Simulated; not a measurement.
The starting structures come from a database of crystals and need not be the phases stable at ambient conditions.

 Where the default PAW files enter, the runs use the earlier of the program's two default sets.

Here is the system:

```xyz
12
Lattice="4.5454 0.0000 0.0000 0.0000 5.5196 0.0000 0.0000 0.0000 4.9092" Properties=species:S:1:pos:R:3 pbc="T T T"
Ti     2.2727     1.8050     3.6819
Ti     2.2727     3.7146     1.2273
Ti     0.0000     0.9548     1.2273
Ti     0.0000     4.5648     3.6819
O      1.2338     2.1069     0.3994
O      3.3115     3.4127     4.5098
O      1.0388     0.6529     2.8540
O      3.5065     4.8668     2.0552
O      3.5065     0.6529     4.5098
O      1.0388     4.8668     0.3994
O      3.3115     2.1069     2.0552
O      1.2338     3.4127     2.8540
```

Space group of this cell: Pbcn. The cell is taken as given; by r2SCAN its mean pressure is -1.1 GPa.

Method: r2SCAN (plane waves, PAW).

The current runs along the normal of the first two printed vectors; no spin-orbit coupling. Scaled by the factor s: all lengths (ions clamped). Meshes 8×6×6 and 8×6 across the current in all rows.

```json
[
 {"s": "0.98", "mean pressure (GPa)": "16.1", "band gap (eV)": "?"},
 {"s": "1.00", "mean pressure (GPa)": "-1.1", "band gap (eV)": "2.99"},
 {"s": "1.02", "mean pressure (GPa)": "-14.2", "band gap (eV)": "2.77"}
]
```

Problem. Take the slope of the band gap against ln s from the two given rows, extrapolate to s = 0.98, and say what the run there gives.

Solution. Slope = (2.77 − 2.99) / ln 1.02 = -11.1 eV. The line gives 2.99 + (-11.1) × ln 0.98 = 3.21 eV. The run gives 3.22 eV, 0.01 eV over the line, a few per cent of the predicted step.
